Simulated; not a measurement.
Take a 16-atom supercell of TaC in the rock salt structure (space group Fm-3m, No. 225; a = 4.4759 Å) at its relaxed geometry as the base.

Method: PBE, PAW, 420 eV (without spin-orbit coupling).

Before the change:

* **Mean distance from the defect site to its nearest host atoms**: 224 pm
* **Pressure**: 0.0 GPa

Now apply this change: one Ta atom is replaced by Lu, atoms relaxed at fixed cell, starting from a slightly rattled geometry.

Question: How does this affect the mean distance from the defect site to its nearest host atoms?

Answer: The mean distance from the defect site to its nearest host atoms goes up by 5 pm, from 224 pm to 229 pm.

Question: Predict the new pressure.

Answer: The pressure goes from zero to 7.2 GPa.

Question: What happens to the largest displacement of a host atom from its site in the perfect cell?

Answer: The largest displacement of a host atom from its site in the perfect cell amounts to 0.05 Å.

The cell is small, so the values are those of an ordered compound at a high defect concentration; dilute-limit values will differ. All final runs are without spin polarisation. An odd electron count without spin: TaC. The defect cell is not spin-polarised.
